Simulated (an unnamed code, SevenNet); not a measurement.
For ZrO2 (P4₂/nmc, No. 137; high-temperature phase), the machine-learned potential SevenNet-l3i5 (trained on PBE and PBE+U data) gives:

| Property | Result |
|---|---|
| lattice parameter a | 3.644 Å |
| c axis length | 5.306 Å |

Task: What does HSE06 in the unnamed code (plane waves, PAW) give for the same quantities?

Result: 
- lattice constant a: 3.588 Å (decreases by 1.5 %)
- lattice parameter c: 5.201 Å (falls by 2.0 %)

Changes are worked out from the printed values.

Unless a cell is named, each level is at its own relaxed cell (SevenNet-l3i5 11.74, HSE06 11.16 Å³/atom).

The unnamed code's density-functional and Hartree–Fock values are scalar-relativistic unless marked +SOC, with PAW data made under PBE.

The unnamed code is a quantum-chemistry and plane-wave program.
